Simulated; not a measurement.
Starting structure for the (011) surface of MnP-type NiSi in its 1x1 cell (cut with top plane 2 Si, bottom plane 2 Si), outermost plane spacing 0.96 Å in the ideal cut (one of several cuts of this face), with 4 Si a cell over the bulk's ratio.

```
CELL_PARAMETERS angstrom
      5.17513     0.00000     0.00000
      0.00000     6.54809     0.00000
      0.00000     0.00000    26.00000
ATOMIC_POSITIONS crystal
  Si 0.17917 0.63637 0.31504
  Si 0.32083 0.13637 0.31504
  Si 0.67917 0.39129 0.35199
  Si 0.82083 0.89129 0.35199
  Ni 0.00810 0.19113 0.38217
  Ni 0.49190 0.69113 0.38217
  Ni 0.50810 0.10037 0.39585
  Ni 0.99190 0.60037 0.39585
  Si 0.17917 0.90020 0.42603
  Si 0.32083 0.40020 0.42603
  Si 0.67917 0.65513 0.46298
  Si 0.82083 0.15513 0.46298
  Ni 0.00810 0.45496 0.49316
  Ni 0.49190 0.95496 0.49316
  Ni 0.50810 0.36420 0.50684
  Ni 0.99190 0.86420 0.50684
  Si 0.17917 0.16403 0.53702
  Si 0.32083 0.66403 0.53702
  Si 0.67917 0.91896 0.57397
  Si 0.82083 0.41896 0.57397
  Ni 0.00810 0.71879 0.60415
  Ni 0.49190 0.21879 0.60415
  Ni 0.50810 0.62803 0.61783
  Ni 0.99190 0.12803 0.61783
  Si 0.17917 0.42786 0.64801
  Si 0.32083 0.92786 0.64801
  Si 0.67917 0.18279 0.68496
  Si 0.82083 0.68279 0.68496
```

Method: PBE (plane waves to 420 eV, PAW).

Slab: 28 atoms, Ni12Si16, 9.6 Å thick at the start (thin: gaps and levels are the slab's own); k 7x6x1, smearing 0.1 eV, dipole-corrected; all atoms relaxed; start symmetry kept, larger cells not searched; no spin (magnetic order not tried), no spin-orbit, no U.

Task: Which atoms move most when this structure relaxes, how far, and what energy is gained?

Result: the energy falls by 1.11 eV. Moves over a fifth of the largest (Å, atoms counted from 1):

```tsv
atom	Δx	Δy	Δz
Si1	0.40	2.00	0.11
Si2	-0.40	2.00	0.11
Si27	0.40	-2.00	-0.11
Si28	-0.40	-2.00	-0.11
```

Path of the relaxation:

```json
[
 {"step": "1", "E − E_final (eV)": "1.115", "largest force component (eV/Å)": "0.530"},
 {"step": "3", "E − E_final (eV)": "0.907", "largest force component (eV/Å)": "0.074"},
 {"step": "5", "E − E_final (eV)": "0.792", "largest force component (eV/Å)": "0.172"},
 {"step": "7", "E − E_final (eV)": "0.589", "largest force component (eV/Å)": "0.181"},
 {"step": "8", "E − E_final (eV)": "0.473", "largest force component (eV/Å)": "0.121"},
 {"step": "10", "E − E_final (eV)": "0.223", "largest force component (eV/Å)": "0.146"},
 {"step": "12", "E − E_final (eV)": "0.030", "largest force component (eV/Å)": "0.087"},
 {"step": "14", "E − E_final (eV)": "0.000", "largest force component (eV/Å)": "0.009"}
]
```
